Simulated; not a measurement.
**CdI2, thickness series**

Base system: CdI2 in the CdI2 type structure (space group P-3m1, No. 164; a = 4.242 Å, c = 6.825 Å; layered, stacked along the Cartesian z axis).

Free-standing slabs (3 atom(s) a layer) normal to the stacking axis with 15 Å of vacuum; in-plane cell relaxed.

Method: PBE-D3(BJ) (PAW; 420 eV plane waves; no spin-orbit coupling).

Notes on the quantities. excess energy per area of both faces: slab less bulk energy over the cell's area: twice a surface energy.

```json
[
 {"variant": "base", "band gap": "2.30 eV", "excess energy per area of both faces": "–", "gap character": "–", "shortest interatomic distance": "2.999 Å"},
 {"variant": "1 layer", "band gap": "2.44 eV", "excess energy per area of both faces": "0.22 J/m²", "gap character": "indirect, Γ → M", "shortest interatomic distance": "3.003 Å"},
 {"variant": "2 layers", "band gap": "2.36 eV", "excess energy per area of both faces": "0.23 J/m²", "gap character": "indirect, Γ–M (18 % along) → M", "shortest interatomic distance": "3.000 Å"},
 {"variant": "3 layers", "band gap": "2.34 eV", "excess energy per area of both faces": "0.23 J/m²", "gap character": "indirect, k = (0, 0.111, 0) in the run's primitive reciprocal basis → M", "shortest interatomic distance": "2.999 Å"}
]
```

The excess energy carries the mismatch between the slab's and the bulk's meshes. Spin-orbit coupling, missing from the scalar runs, can matter with I. No phonon test of stability was made.
